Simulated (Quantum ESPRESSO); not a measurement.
Input and output of a relaxation of the atoms for CaF₂ (fluorite with the Ca atom displaced, which lowers the symmetry to I4mm; 3 atoms in the cell) (Quantum ESPRESSO).

Method: PBE, GBRV 1.5 ultrasoft (PBE) pseudopotentials (plane waves; Quantum ESPRESSO).

Input as run:

```fortran
&CONTROL
    calculation = 'relax'
    prefix = 'run'
    outdir = './tmp/'
    pseudo_dir = './'
    forc_conv_thr = 1.9e-03
/
&SYSTEM
    ibrav = 7
    celldm(1) = 7.332339641
    celldm(3) = 1.41421356237
    nat = 3
    ntyp = 2
    ecutwfc = 40
    ecutrho = 200
    occupations = 'smearing'
    smearing = 'fd'
    degauss = 0.00147
/
&ELECTRONS
    conv_thr = 1.0d-9
    mixing_beta = 0.7
/
&IONS
/
ATOMIC_SPECIES
Ca    40.0780  ca_pbe_v1.uspp.F.UPF
F     18.9984  f_pbe_v1.4.uspp.F.UPF
ATOMIC_POSITIONS {crystal}
Ca    0.054672000   -0.027336000   -0.027336000
F     0.500000000   -0.250000000    0.250000000
F     1.500000000   -0.750000000    0.750000000
K_POINTS {automatic}
8 8 8  0 0 0
```

The program printed (abridged):

```
     Self-consistent Calculation

     iteration #  1     ecut=    40.00 Ry     beta= 0.70

     total energy              =    -172.55258437 Ry
     estimated scf accuracy    <       0.34748215 Ry

     iteration #  2     ecut=    40.00 Ry     beta= 0.70

     total energy              =    -172.62930190 Ry
     estimated scf accuracy    <       0.37236913 Ry

     iteration #  3     ecut=    40.00 Ry     beta= 0.70

     total energy              =    -172.70490025 Ry
     estimated scf accuracy    <       0.00201940 Ry

   [... 5 blocks of this kind left out ...]

     iteration #  9     ecut=    40.00 Ry     beta= 0.70

     total energy              =    -172.70586104 Ry
     estimated scf accuracy    <       0.00000003 Ry

     iteration # 10     ecut=    40.00 Ry     beta= 0.70
     End of self-consistent calculation

     the Fermi energy is     8.5737 ev

!    total energy              =    -172.70586105 Ry
     estimated scf accuracy    <          3.0E-10 Ry
     smearing contrib. (-TS)   =       0.00000000 Ry
     internal energy E=F+TS    =    -172.70586105 Ry

     convergence has been achieved in  10 iterations

     Forces acting on atoms (cartesian axes, Ry/au):

     atom    1 type  1   force =    -0.01685600    0.01685600    0.00000000
     atom    2 type  2   force =     0.00842800   -0.00842800    0.00000000
     atom    3 type  2   force =     0.00842800   -0.00842800    0.00000000

     Total force =     0.029195     Total SCF correction =     0.000004

     BFGS Geometry Optimization
     Energy error            =      8.5E-04 Ry
     Gradient error          =      1.7E-02 Ry/Bohr

   [... lines left out ...]
     the Fermi energy is     8.5970 ev
!    total energy              =    -172.70921538 Ry
     Total force =     0.000001     Total SCF correction =     0.000002
     bfgs converged in   7 scf cycles and   6 bfgs steps
   [... lines left out ...]

     End of BFGS Geometry Optimization

     Final energy             =    -172.7092153780 Ry

     File ./tmp/run.bfgs deleted, as requested
Begin final coordinates

ATOMIC_POSITIONS (crystal)
Ca               0.0182380370       -0.0091190185       -0.0091190185
F                0.5182169815       -0.2591084907        0.2408915093
F                1.5182169815       -0.7591084907        0.7408915093
End final coordinates

   JOB DONE.
```

The run converged.  The full log also holds: “WARNING: bfgs curvature condition failed, Theta= 0.918”. The full log also holds: “SCF correction compared to forces is large: reduce conv_thr to get better values”.

Summary of the result:
Free energy E − TS: -2349.8286 eV
Top of the valence band (on the code's own zero): 3.24 eV
Gap on the k-point mesh: 7.21 eV
Relaxation steps: 6

The starting cell has typed, rounded lattice constants, without a prior relaxation at this level. Its lattice was rescaled by up to half a per cent. For this run, on top of that: one atom moved by 0.15 angstrom. The relaxation, at fixed cell, brings the atoms back to the fluorite arrangement, shifted as a whole.

Cost on one core of a shared machine: roughly 2 min.
